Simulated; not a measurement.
Consider LiCl in the rock salt structure (space group Fm-3m, No. 225; a = 5.0642 Å). Axes: x, y, z lie along the cube axes.

Level of theory: PBEsol, scalar-relativistic without spin-orbit coupling.

For the base:

Pressure: 0.0 kbar
Band gap: 6.35 eV

Perturbation: biaxial strain −2.08 %, plane normal [111], relaxed out of plane (Cartesian); in-plane vectors clamped, the third vector and the atoms free.

What does the calculation give for the valence-band top at Γ after the change?

The valence-band top at Γ (three highest levels, from the VBM) amounts to 0.00, 0.00, -0.22 eV.

Predict the new pressure.

The pressure (mean of the normal stresses, compression positive) goes from zero to 11.9 kbar.

What does the calculation give for the band gap after the change?

The band gap grows by 0.11 eV (6.35 eV → 6.46 eV).

No phonon test of stability was made.
